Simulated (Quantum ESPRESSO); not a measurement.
A self-consistent single point of In2O3 (Ia-3, 40 atoms in the cell) with Quantum ESPRESSO.

Level of theory: PBEsol, GBRV 1.5 ultrasoft (PBESOL) pseudopotentials (plane waves; Quantum ESPRESSO 7.5).

This input was run:

```fortran
&control
   calculation = 'scf'
   prefix = 'In2O3'
   outdir = './out'
   pseudo_dir = './'
   tprnfor = .true.
   tstress = .true.
/
&system
   ibrav = 3
   A = 9.87141800
   nat = 40
   ntyp = 2
   ecutwfc = 24
   ecutrho = 120
   occupations = 'fixed'
   nbnd = 178
/
&electrons
   conv_thr = 1e-10
/
ATOMIC_SPECIES
In   114.8180  in_pbesol_v1.4.uspp.F.UPF
O     15.9990  o_pbesol_v1.2.uspp.F.UPF
ATOMIC_POSITIONS angstrom
In   -4.93570900    0.33582564    2.46785450
In    0.00000000    4.59988336    2.46785450
In   -4.93570900    4.59988336   -2.46785450
In    0.00000000    0.33582564    7.40356350
In   -0.33582564    2.46785450    4.93570900
In   -4.59988336    2.46785450    0.00000000
In   -4.59988336   -2.46785450    4.93570900
In   -0.33582564    7.40356350    0.00000000
In   -2.46785450    4.93570900    0.33582564
In   -2.46785450    0.00000000    4.59988336
In    2.46785450    4.93570900    4.59988336
In   -7.40356350    0.00000000    0.33582564
In   -2.46785450    2.46785450   -2.46785450
In   -2.46785450   -2.46785450    2.46785450
In   -2.46785450    2.46785450    2.46785450
In    2.46785450    2.46785450    2.46785450
O    -3.84995173    3.77226368    1.52760194
O    -1.08575727    1.16344533    3.40810706
O    -6.02146627    3.77226368    3.40810706
O     1.08575727    1.16344533    1.52760194
O     1.08575727    6.09915432    3.40810706
O    -6.02146627   -1.16344533    1.52760194
O    -1.08575727    6.09915432    1.52760194
O    -3.84995173   -1.16344533    3.40810706
O    -3.77226368    1.52760194    3.84995173
O    -1.16344533    3.40810706    1.08575727
O    -3.77226368    3.40810706    6.02146627
O    -1.16344533    1.52760194   -1.08575727
O    -6.09915432    3.40810706   -1.08575727
O     1.16344533    1.52760194    6.02146627
O    -6.09915432    1.52760194    1.08575727
O     1.16344533    3.40810706    3.84995173
O    -1.52760194    3.84995173    3.77226368
O    -3.40810706    1.08575727    1.16344533
O    -3.40810706    6.02146627    3.77226368
O    -1.52760194   -1.08575727    1.16344533
O    -3.40810706   -1.08575727    6.09915432
O    -1.52760194    6.02146627   -1.16344533
O    -1.52760194    1.08575727    6.09915432
O    -3.40810706    3.84995173   -1.16344533
K_POINTS automatic
2 2 2  0 0 0
```

The program printed (abridged):

```
     Self-consistent Calculation

     iteration #  1     ecut=    24.00 Ry     beta= 0.70

     total energy              =   -2892.12881479 Ry
     estimated scf accuracy    <      20.57927929 Ry

     iteration #  2     ecut=    24.00 Ry     beta= 0.70

     total energy              =   -2898.97102974 Ry
     estimated scf accuracy    <       9.44038287 Ry

     iteration #  3     ecut=    24.00 Ry     beta= 0.70

     total energy              =   -2901.08053416 Ry
     estimated scf accuracy    <       0.36745165 Ry

   [... 8 blocks of this kind left out ...]

     iteration # 12     ecut=    24.00 Ry     beta= 0.70

     total energy              =   -2901.14306978 Ry
     estimated scf accuracy    <          1.5E-10 Ry

     iteration # 13     ecut=    24.00 Ry     beta= 0.70
     End of self-consistent calculation

   [... 20 lines left out ...]

   [... 20 lines left out ...]

   [... 20 lines left out ...]

     highest occupied, lowest unoccupied level (ev):     9.9271   11.3448

!    total energy              =   -2901.14306978 Ry
     estimated scf accuracy    <          6.3E-12 Ry

     convergence has been achieved in  13 iterations

     Forces acting on atoms (cartesian axes, Ry/au):

     atom    1 type  1   force =    -0.00000000   -0.00092287    0.00000000
     atom    2 type  1   force =     0.00000000    0.00092287    0.00000000
     atom    3 type  1   force =     0.00000000    0.00092287    0.00000000
     atom    4 type  1   force =    -0.00000000   -0.00092287    0.00000000
     atom    5 type  1   force =     0.00092287    0.00000000   -0.00000000
   [... 31 lines left out ...]
   [... lines left out ...]

     Total force =     0.041589     Total SCF correction =     0.000004

          total   stress  (Ry/bohr**3)                   (kbar)     P=    -1073.51
  -0.00729756   0.00000000   0.00000000        -1073.51        0.00        0.00
   0.00000000  -0.00729756   0.00000000            0.00    -1073.51        0.00
   0.00000000   0.00000000  -0.00729756            0.00        0.00    -1073.51

   JOB DONE.
```

The run converged in 13 iterations. For comparison: a first run was changed to give this one (lattice scaled by 0.97; ecutwfc: 40 Ry → 24 Ry; ecutrho: 200 Ry → 120 Ry), and from it to this one the free energy goes up by 1.58 eV/atom, the pressure goes from -2.53 to -107.4 GPa, the largest force goes from 0.047 to 0.218 eV/Å and the gap on the mesh goes from 1.018 to 1.418 eV. The cutoff of 24 Ry is far too low for these pseudopotentials: the large negative pressure is Pulay stress from the incomplete basis, not a response to the compression (which by itself raises the pressure), and most of the rise in energy comes from the cutoff too.

The starting cell comes from a database of computed structures (which also holds hypothetical and non-ambient phases and stackings), without a prior relaxation at this level. For this run, on top of that: lattice scaled by 0.97.

Cost on one core of a shared machine: roughly 4 min.
